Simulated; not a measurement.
Here is the system:

```yaml
crystal:
  lattice:
    - [3.59571, 0.00000, 0.00000]
    - [0.00000, 3.59456, 5.22162]
    - [0.00000, -3.59456, 5.22162]
  atoms:
    - { symbol: Zr, position: [0.00000, 0.50023, 0.99980] }
    - { symbol: Zr, position: [0.00000, 0.99980, 0.50023] }
    - { symbol: Zr, position: [0.50000, 0.00048, 0.00048] }
    - { symbol: Hf, position: [0.50000, 0.49947, 0.49947] }
    - { symbol: O, position: [0.00000, 0.15142, 0.15142] }
    - { symbol: O, position: [0.00000, 0.65121, 0.65121] }
    - { symbol: O, position: [0.00000, 0.90128, 0.90128] }
    - { symbol: O, position: [0.00000, 0.40280, 0.40280] }
    - { symbol: O, position: [0.50000, 0.34913, 0.84681] }
    - { symbol: O, position: [0.50000, 0.84681, 0.34913] }
    - { symbol: O, position: [0.50000, 0.10054, 0.59682] }
    - { symbol: O, position: [0.50000, 0.59682, 0.10054] }
```

No spin polarisation.

All numbers come from r2SCAN (PAW, no spin-orbit coupling). k-mesh 9×6×6 (Γ-centred); smearing 0.05 eV (Fermi–Dirac).

Q: Estimate the gap character (in this cell's own zone, which can be folded).

A: Indirect, Y → Γ.

Q: What band gap does the calculation give?

A: 4.71 eV.

Each cell is one ordered arrangement of few atoms, which overstates ordering effects compared with a random alloy. With Hf present, leaving out spin-orbit coupling can change the band edges. Whether these cells are dynamically stable was not tested. The cell was made from HfO2 by this change: x(Zr) = 0.75, 12 atoms, Amm2.
